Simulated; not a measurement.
Consider the following.

```
CELL_PARAMETERS angstrom
      0.03383     3.28470     3.28470
      3.28470     0.03383     3.28470
      3.31853     3.31853     0.00000
ATOMIC_POSITIONS crystal
  Te 0.00000 0.00000 0.00000
  Pb 0.50000 0.50000 0.50000
```

No spin polarisation.

Method: PBE, PAW, 420 eV (scalar-relativistic without spin-orbit coupling), earlier PAW set. k-mesh 9×9×9 (Γ-centred); smearing 0.05 eV (Fermi–Dirac).

Q: Predict the space group.

A: Immm (No. 71).

Q: Predict the stress (xx, yy, zz, yz, xz, xy; compression positive).

A: (0.01, 0.01, 0.00, 0.00, 0.00, -0.29) GPa.

Q: What is the computed smallest direct gap?

A: 0.82 eV.

Spin-orbit coupling, missing from the scalar runs, can matter with Pb and Te. The cells carry an imposed strain or load. Stability against distortions was not tested. The cell was made from PbTe in the rock salt structure (space group Fm-3m, No. 225) by this change: tensor shear ε_xy = +1.03 %.
